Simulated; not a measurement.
Defect: interstitial Li in P3N5 (C2/c), charge state +1. Computed with PBE, PAW (plane waves to 420 eV).

Cell of 128 host sites held at the relaxed PBE lattice; the Γ point alone; Fermi-Dirac width 0.01 eV, spin-restricted; finite-size errors left in. Energies are static. The charge state is imposed; whether it is stable for some Fermi level was not computed. Sites that were not tried may lie lower. The start lies 0.063 eV above the lowest site run (PBE).

Barriers: single points on a 2×2×2 k-point mesh shifted by half a step at the bands' geometries.

The step: one Li atom jumps by itself. Atoms about the jump, Cartesian Å from the middle of the jump, before and after:

```
atom     x0     y0     z0     x1     y1     z1
----  -----  -----  -----  -----  -----  -----
Li1   -0.32  -0.52   0.79   0.32   0.52  -0.79
N2    -1.84   1.21   0.05  -1.77   1.26  -0.15
N3     1.77  -1.26   0.15   1.84  -1.21  -0.05
N4     0.45   2.33   0.91   0.43   2.33   0.92
N5    -0.43  -2.33  -0.92  -0.45  -2.33  -0.91
N6     0.22  -0.56  -2.62   0.13  -0.48  -2.56
N7    -0.13   0.48   2.56  -0.22   0.56   2.62
P8     1.11   1.40   2.15   1.06   1.36   2.17
P9    -1.06  -1.36  -2.17  -1.11  -1.40  -2.15
P10   -1.19   2.59   0.49  -1.20   2.61   0.48
P11    1.20  -2.61  -0.48   1.19  -2.59  -0.49
P12   -2.94   0.19  -0.47  -2.93   0.20  -0.48
P13    2.93  -0.20   0.48   2.94  -0.19   0.47
N14   -2.41  -0.74  -1.62  -2.47  -0.80  -1.61
N15    2.47   0.80   1.61   2.41   0.74   1.62
N16   -1.61  -2.08   1.46  -1.68  -2.21   1.54
N17    1.68   2.21  -1.54   1.61   2.08  -1.46
P18    1.15   3.19  -0.42   1.16   3.20  -0.40
P19   -1.16  -3.20   0.40  -1.15  -3.19   0.42
```

Question: Where do these atoms stand at the saddle point, and how high is it?

Answer: 
```tsv
atom	x	y	z
Li1	0.00	0.00	0.00
N2	-1.80	1.23	-0.05
N3	1.80	-1.22	0.06
N4	0.44	2.30	0.90
N5	-0.44	-2.30	-0.89
N6	0.17	-0.51	-2.56
N7	-0.17	0.51	2.57
P8	1.09	1.38	2.17
P9	-1.09	-1.38	-2.16
P10	-1.19	2.60	0.48
P11	1.20	-2.60	-0.47
P12	-2.94	0.19	-0.47
P13	2.95	-0.19	0.48
N14	-2.44	-0.78	-1.61
N15	2.45	0.78	1.62
N16	-1.65	-2.17	1.53
N17	1.66	2.18	-1.52
P18	1.16	3.19	-0.42
P19	-1.15	-3.19	0.43
```
It lies 0.19 eV above the start and 0.19 eV above the end. The saddle point's order was not checked, and it lies on a symmetry element of the cell, where a band can be held.
